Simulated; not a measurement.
LiCl (rock salt), cell Li32Cl32, at 600 K and a fixed volume of 16.97 Å³/atom (total pressure 3.0 GPa in the classical run, on this k-sampling). These are PBE (plane waves, PAW) values and carry that method's errors. k-points: Γ only. The nuclei were sampled twice by Langevin dynamics: as classical particles (5.6 ps), and as quantum particles by path-integral MD with a ring of 3 beads (3.9 ps). The classical run's thermal shifts were scaled from its mean of 581 K to the target. k_BT = 51.7 meV.

**Question.** Are classical nuclei good enough here for the energy, the pressure and the atoms' spread?

**Answer.** The quantum kinetic energy is 1.02 times 3k_BT/2; the total energy differs by +5 ± 2 meV/atom and the pressure by +0.10 ± 0.07 GPa. U_iso of Cl goes from 0.024 Å² to 0.025 Å²; U_iso of Li goes from 0.047 Å² to 0.049 Å². Each U_iso carries a statistical error of about 0.001 Å², so these two shifts are hardly resolved. Classical nuclei serve within about 10 %.
